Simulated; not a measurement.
PBE against PBEsol: BeS, Be → Ca

Take BeS in the zinc blende structure (space group F-43m, No. 216; a = 4.876 Å) as the base.

(Cell as relaxed with PBE.)

Levels (PAW): PBE (420 eV, spin-orbit coupling left out); PBEsol (420 eV, no spin-orbit coupling).

Each level relaxes its own structure.

```tsv
base	PBE	PBEsol
volume per atom	14.49 Å³	14.15 Å³
lattice parameter a	4.876 Å	4.838 Å
band gap	3.15 eV	2.91 eV
```

Perturbation: every Be is replaced by Ca, then cell and atoms are relaxed.

```
quantity                        PBE  PBEsol
-------------------  --------------  ------
volume per atom            31.30 Å³       ?
smallest direct gap         3.78 eV       ?
electron mass        0.36 mₑ (at Γ)       ?
```

**Question.** What does PBEsol give?

**Answer.** 
- volume per atom, PBEsol: 30.20 Å³
- smallest direct gap, PBEsol: 3.73 eV
- electron mass, PBEsol: 0.35 mₑ (at Γ)

PBE's volume per atom lies 1.10 Å³ above PBEsol's (3.6 %); PBE's smallest direct gap lies 0.05 eV above PBEsol's. Neither level is exact; PBEsol is the comparison here, not a measurement.

Effective masses come from finite differences of ±0.01 Å⁻¹. No phonon test of stability was made. As relaxed here, CaS is a hypothetical phase, not in the database extracts checked.
